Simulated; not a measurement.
```yaml
crystal:
  lattice:
    - [3.21791, 0.00000, 0.00000]
    - [-1.60896, 2.78679, 0.00000]
    - [0.00000, 0.00000, 39.33943]
  atoms:
    - { symbol: Ga, position: [0.00000, 0.00000, 0.99991] }
    - { symbol: N, position: [0.00000, 0.00000, 0.05009] }
    - { symbol: Ga, position: [0.66667, 0.33333, 0.06652] }
    - { symbol: N, position: [0.66667, 0.33333, 0.11673] }
    - { symbol: Ga, position: [0.33333, 0.66667, 0.13328] }
    - { symbol: N, position: [0.33333, 0.66667, 0.18345] }
    - { symbol: Ga, position: [0.66667, 0.33333, 0.19993] }
    - { symbol: N, position: [0.66667, 0.33333, 0.25010] }
    - { symbol: Ga, position: [0.33333, 0.66667, 0.26658] }
    - { symbol: N, position: [0.33333, 0.66667, 0.31675] }
    - { symbol: Ga, position: [0.66667, 0.33333, 0.33324] }
    - { symbol: N, position: [0.66667, 0.33333, 0.38342] }
    - { symbol: Ga, position: [0.33333, 0.66667, 0.39985] }
    - { symbol: N, position: [0.33333, 0.66667, 0.45007] }
    - { symbol: Ga, position: [0.00000, 0.00000, 0.46661] }
    - { symbol: N, position: [0.00000, 0.00000, 0.51678] }
    - { symbol: Ga, position: [0.33333, 0.66667, 0.53326] }
    - { symbol: N, position: [0.33333, 0.66667, 0.58343] }
    - { symbol: Ga, position: [0.00000, 0.00000, 0.59991] }
    - { symbol: N, position: [0.00000, 0.00000, 0.65009] }
    - { symbol: Ga, position: [0.33333, 0.66667, 0.66657] }
    - { symbol: N, position: [0.33333, 0.66667, 0.71675] }
    - { symbol: Ga, position: [0.00000, 0.00000, 0.73319] }
    - { symbol: N, position: [0.00000, 0.00000, 0.78340] }
    - { symbol: Ga, position: [0.66667, 0.33333, 0.79994] }
    - { symbol: N, position: [0.66667, 0.33333, 0.85012] }
    - { symbol: Ga, position: [0.00000, 0.00000, 0.86659] }
    - { symbol: N, position: [0.00000, 0.00000, 0.91677] }
    - { symbol: Ga, position: [0.66667, 0.33333, 0.93325] }
    - { symbol: N, position: [0.66667, 0.33333, 0.98342] }
```

All values below come from PBE (plane waves to 420 eV, PAW). Scalar-relativistic, without spin–orbit coupling; PBE gaps are too small against experiment. Its k-point mesh 9×9×1, Fermi–Dirac width 0.01 eV.

### Question
Which polytype is this, and how does it compare with the cubic form?

### Answer
GaN 15R (hchhh), stacking ACBCBCBABABACAC, hexagonality 80 %, space group R3m (a stacking that need not occur in nature); -4.3 meV/atom against 3C, layer spacing over a = 0.8150 (ideal 0.8165).
